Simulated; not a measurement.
# Ta, response to strain

The parent structure is Ta in the bcc (W type) structure (space group Im-3m, No. 229; a = 3.320 Å; relaxed with 0.1 eV smearing). Axes: x, y, z lie along the cube axes.

Strains are applied to the cell and any free atomic positions relax.

Method: plane-wave PAW DFT at the PBE level (unnamed code 420 eV), no spin-orbit coupling.

Notes on the quantities. energy relative to the base: free energy F; pressure: mean of the normal stresses, compression positive.

```json
[
 {"change": "base", "energy relative to the base": "0 meV/atom", "shortest interatomic distance": "2.876 Å", "pressure": "0.0 GPa"},
 {"change": "tensor shear ε_xy = +1.43 %", "energy relative to the base": "+3.4 meV/atom", "shortest interatomic distance": "2.848 Å", "pressure": "0.1 GPa"},
 {"change": "tensor shear ε_xy = +0.29 %", "energy relative to the base": "+0.1 meV/atom", "shortest interatomic distance": "2.870 Å", "pressure": "0.0 GPa"},
 {"change": "tensor shear ε_xy = +0.57 %", "energy relative to the base": "+0.5 meV/atom", "shortest interatomic distance": "2.865 Å", "pressure": "0.0 GPa"},
 {"change": "tensor shear ε_xy = +1.71 %", "energy relative to the base": "+4.8 meV/atom", "shortest interatomic distance": "2.843 Å", "pressure": "0.1 GPa"},
 {"change": "tensor shear ε_xy = +0.86 %", "energy relative to the base": "+1.2 meV/atom", "shortest interatomic distance": "2.859 Å", "pressure": "0.0 GPa"},
 {"change": "tensor shear ε_xy = +2.00 %", "energy relative to the base": "+6.6 meV/atom", "shortest interatomic distance": "2.837 Å", "pressure": "0.2 GPa"},
 {"change": "tensor shear ε_xy = +1.14 %", "energy relative to the base": "+2.1 meV/atom", "shortest interatomic distance": "2.854 Å", "pressure": "0.1 GPa"}
]
```

Stability against distortions was not tested. All final runs are without spin polarisation.
